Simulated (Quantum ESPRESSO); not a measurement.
# Worked example: self-consistent single point of Ge2Cd2Ba (I4/mmm, 5 atoms in the cell) in Quantum ESPRESSO

Computed with LDA (PZ), GBRV 1.5 ultrasoft (LDA) pseudopotentials (plane waves; Quantum ESPRESSO 7.5).

The input file:

```fortran
&CONTROL
   calculation = 'scf'
   prefix = 'pwscf'
   outdir = './out'
   pseudo_dir = './'
   tprnfor = .true.
   tstress = .true.
/
&SYSTEM
   ibrav = 7
   A = 4.6780000000
   C = 11.4400000000
   nat = 5
   ntyp = 3
   ecutwfc = 50
   ecutrho = 250
   occupations = 'smearing'
   smearing = 'methfessel-paxton'
   degauss = 0.019992
/
&ELECTRONS
   conv_thr = 1.0e-11
/
ATOMIC_SPECIES
Ge    72.6300  ge_lda_v1.4.uspp.F.UPF
Cd   112.4140  cd_lda_v1.uspp.F.UPF
Ba   137.3270  ba_lda_v1.uspp.F.UPF
ATOMIC_POSITIONS {crystal}
Ge    0.0000000000    0.3873400000    0.3873400000
Ge    0.0000000000    0.6126600000    0.6126600000
Cd   -0.5000000000    0.2500000000    0.7500000000
Cd   -0.5000000000    0.7500000000    0.2500000000
Ba    0.0000000000    0.0000000000    0.0000000000
K_POINTS {automatic}
7 7 7  0 0 0
```

Output (repeated stretches shortened):

```
     G-vector sticks info
     --------------------
     sticks:   dense  smooth     PW     G-vecs:    dense   smooth      PW
     Sum        2061    1639    487                56551    40333    6451

     bravais-lattice index     =            7
     lattice parameter (alat)  =       8.8401  a.u.
     unit-cell volume          =     844.7206 (a.u.)^3
     number of atoms/cell      =            5
     number of atomic types    =            3
     number of electrons       =        62.00
     number of Kohn-Sham states=           37
     kinetic-energy cutoff     =      50.0000  Ry
     charge density cutoff     =     250.0000  Ry
     scf convergence threshold =      1.0E-11
     mixing beta               =       0.7000
     number of iterations used =            8  plain     mixing
     Exchange-correlation= SLA  PZ   NOGX NOGC
                           (   1   1   0   0   0   0   0)

     crystal axes: (cart. coord. in units of alat)
               a(1) = (   0.500000  -0.500000   1.222745 )
               a(2) = (   0.500000   0.500000   1.222745 )
               a(3) = (  -0.500000  -0.500000   1.222745 )

     reciprocal axes: (cart. coord. in units 2 pi/alat)
               b(1) = (  1.000000 -1.000000  0.000000 )
               b(2) = (  0.000000  1.000000  0.408916 )
               b(3) = ( -1.000000  0.000000  0.408916 )

     ./ge_lda_v1.4.uspp.F.UPF
     Pseudo is Ultrasoft + core correction, Zval = 14.0
     Using radial grid of  873 points,  6 beta functions with:
     Q(r) pseudized with  8 coefficients,  rinner =    1.400   1.400   1.400
                                                       1.400   1.400

     ./cd_lda_v1.uspp.F.UPF
     Pseudo is Ultrasoft + core correction, Zval = 12.0
     Using radial grid of  889 points,  6 beta functions with:
     Q(r) pseudized with  6 coefficients,  rinner =    1.000   1.000   1.000
                                                       1.000   1.000

     ./ba_lda_v1.uspp.F.UPF
     Pseudo is Ultrasoft + core correction, Zval = 10.0
     Using radial grid of  907 points,  7 beta functions with:
     Q(r) pseudized with  6 coefficients,  rinner =    1.700   1.700   1.700
                                                       1.700   1.700   1.700
                                                       1.700

     atomic species   valence    mass     pseudopotential
     Ge               14.00    72.63000     Ge( 1.00)
     Cd               12.00   112.41400     Cd( 1.00)
     Ba               10.00   137.32700     Ba( 1.00)

     16 Sym. Ops., with inversion, found

   Cartesian axes

     site n.     atom                  positions (alat units)
         1        Ge     tau(   1) = (   0.0000000   0.0000000   0.9472359  )
         2        Ge     tau(   2) = (   0.0000000   0.0000000   1.4982536  )
         3        Cd     tau(   3) = (  -0.5000000   0.0000000   0.6113724  )
         4        Cd     tau(   4) = (   0.0000000   0.5000000   0.6113724  )
         5        Ba     tau(   5) = (   0.0000000   0.0000000   0.0000000  )

     number of k points=    40  Methfessel-Paxton smearing, width (Ry)=  0.0200
                       cart. coord. in units 2pi/alat
        k(    1) = (   0.0000000   0.0000000   0.0000000), wk =   0.0058309
        k(    2) = (  -0.1428571   0.0000000   0.0584166), wk =   0.0466472
        k(    3) = (  -0.2857143   0.0000000   0.1168332), wk =   0.0466472
   [... 37 lines left out ...]

     Dense  grid:    56551 G-vectors     FFT dimensions: (  64,  64,  64)

     Smooth grid:    40333 G-vectors     FFT dimensions: (  60,  60,  60)

     Initial potential from superposition of free atoms

     starting charge      60.9858, renormalised to      62.0000

     negative rho (up, down):  1.377E-01 0.000E+00

     Self-consistent Calculation

     iteration #  1     ecut=    50.00 Ry     beta= 0.70
     Davidson diagonalization with overlap
     ethr =  1.00E-02,  avg # of iterations =  2.0

     Threshold (ethr) on eigenvalues was too large:
     Diagonalizing with lowered threshold

     Davidson diagonalization with overlap
     ethr =  4.97E-04,  avg # of iterations =  1.6

     negative rho (up, down):  1.283E-01 0.000E+00

     total energy              =    -725.59136743 Ry
     estimated scf accuracy    <       0.29476020 Ry

     iteration #  2     ecut=    50.00 Ry     beta= 0.70
     Davidson diagonalization with overlap
     ethr =  4.75E-04,  avg # of iterations =  2.2

     negative rho (up, down):  1.276E-01 0.000E+00

     total energy              =    -725.67474600 Ry
     estimated scf accuracy    <       0.11764838 Ry

     iteration #  3     ecut=    50.00 Ry     beta= 0.70
     Davidson diagonalization with overlap
     ethr =  1.90E-04,  avg # of iterations =  2.3

     negative rho (up, down):  1.274E-01 0.000E+00

     total energy              =    -725.70289140 Ry
     estimated scf accuracy    <       0.01149926 Ry

   [... 5 blocks of this kind left out ...]

     iteration #  9     ecut=    50.00 Ry     beta= 0.70
     Davidson diagonalization with overlap
     ethr =  4.73E-12,  avg # of iterations =  5.5

     negative rho (up, down):  1.269E-01 0.000E+00

     total energy              =    -725.70605041 Ry
     estimated scf accuracy    <          1.0E-10 Ry

     iteration # 10     ecut=    50.00 Ry     beta= 0.70
     Davidson diagonalization with overlap
     ethr =  1.65E-13,  avg # of iterations =  4.7

     negative rho (up, down):  1.269E-01 0.000E+00

     End of self-consistent calculation

          k = 0.0000 0.0000 0.0000 (  5053 PWs)   bands (ev):

   -18.0017 -14.5698 -14.5052 -14.5052 -14.4462 -14.4462 -14.4452 -14.4422
   -14.4385 -14.4341 -14.4123  -3.3282  -3.1477  -3.1477  -0.4053   0.3021
     0.7582   0.9495   1.0069   1.0069   1.2946   1.2946   1.3930   1.4265
     1.7038   3.5900   4.9245   8.1537   8.1537   9.7615   9.7615   9.9835
    10.0033  11.7053  12.4348  13.2635  13.7467

          k =-0.1429 0.0000 0.0584 (  5010 PWs)   bands (ev):

   -17.9999 -14.5698 -14.5053 -14.5052 -14.4462 -14.4462 -14.4451 -14.4423
   -14.4383 -14.4342 -14.4121  -3.3267  -3.2230  -3.1399  -0.2544   0.3458
     0.7925   0.9846   1.0194   1.0360   1.2715   1.2787   1.3777   1.4013
     1.6415   3.4008   5.1354   7.4542   8.3126   8.8850   9.5421  10.4369
    11.0638  12.0567  12.5563  13.6785  13.7266

   [... 38 blocks of this kind left out ...]

     the Fermi energy is    10.0850 ev

!    total energy              =    -725.70605041 Ry
     estimated scf accuracy    <          2.8E-12 Ry
     smearing contrib. (-TS)   =      -0.00038300 Ry
     internal energy E=F+TS    =    -725.70566741 Ry

     The total energy is F=E-TS. E is the sum of the following terms:
     one-electron contribution =    -341.79419599 Ry
     hartree contribution      =     225.71223843 Ry
     xc contribution           =    -220.18773571 Ry
     ewald contribution        =    -389.43597414 Ry

     convergence has been achieved in  10 iterations

     negative rho (up, down):  1.269E-01 0.000E+00

     Forces acting on atoms (cartesian axes, Ry/au):

     atom    1 type  1   force =     0.00000000    0.00000000   -0.00203875
     atom    2 type  1   force =     0.00000000   -0.00000000    0.00203875
     atom    3 type  2   force =     0.00000000    0.00000000    0.00000000
     atom    4 type  2   force =     0.00000000    0.00000000    0.00000000
     atom    5 type  3   force =    -0.00000000    0.00000000    0.00000000

     Total force =     0.002883     Total SCF correction =     0.000004

     negative rho (up, down):  1.269E-01 0.000E+00
          total   stress  (Ry/bohr**3)                   (kbar)     P=      -36.33
  -0.00024329   0.00000000  -0.00000000          -35.79        0.00       -0.00
   0.00000000  -0.00024329   0.00000000            0.00      -35.79        0.00
   0.00000000   0.00000000  -0.00025430            0.00        0.00      -37.41

   JOB DONE.
```

The run converged in 10 iterations.

The starting cell comes from a database of published, mostly measured structures (it also holds non-ambient and calculated ones), without a prior relaxation at this level. With a pressure of about -4 GPa the cell is away from its equilibrium volume at this level.

Cost on one core of a shared machine: roughly 5 min.
